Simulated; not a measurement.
Consider a 16-atom cell of (Al,Mg,Zr)N started in the wurtzite structure, site fractions Al 0.750, Mg 0.125, Zr 0.125, short-range order -0.18 in the first shell of the mixed sites (0 is random, a negative value favours unlike neighbours), space group Cm at the end. Its start:

```
CELL_PARAMETERS angstrom
     -3.24754    -0.02685    -5.05180
      3.24754    -0.02685    -5.05180
      3.24754    -5.61584    -0.02902
ATOMIC_POSITIONS crystal
  Mg 0.92285 0.59285 0.33000
  Al 0.41008 0.08628 0.32380
  Al 0.92444 0.58148 0.84204
  Al 0.42352 0.08240 0.84204
  Al 0.82719 0.16949 0.16522
  Al 0.33471 0.66197 0.16522
  Zr 0.83914 0.17600 0.66314
  Al 0.33307 0.66333 0.66974
  N  0.70913 0.39815 0.31098
  N  0.22108 0.88794 0.33314
  N  0.71695 0.41048 0.84320
  N  0.25369 0.87375 0.84320
  N  0.15590 0.46893 0.15780
  N  0.62673 0.99810 0.15780
  N  0.15036 0.46304 0.68732
  N  0.63117 0.96581 0.66536
```

Levels used, each named beside its values: PBE (plane waves to 420 eV, PAW); HSE06 (plane waves to 420 eV, PAW). Geometries and values that name no level are of the first. Scalar-relativistic, without spin–orbit coupling; PBE gaps are too small against experiment. Its k-point mesh 5×5×4, Fermi–Dirac width 0.01 eV. HSE06 ran on meshes of its own (3×3×3); its edges and gaps are taken over the mesh and over extra points off it, mostly where PBE has its edges.

### Question
Predict the alloy's volume, bond lengths and gap.

### Answer
The volume per atom is 11.50 Å³ and the Al–N bonds is 1.927 Å on average, from 1.869 to 1.997 (24). The Mg–N bonds is 2.054 Å on average, from 2.028 to 2.093 (4) and the N–Zr bonds is 2.057 Å on average, from 2.007 to 2.087 (4). These bonds come to four per metal atom, as in wurtzite. The PBE gap over the mesh and a search of the zone is 3.14 eV and the HSE06 gap (3×3×3 mesh) is 4.41 eV.
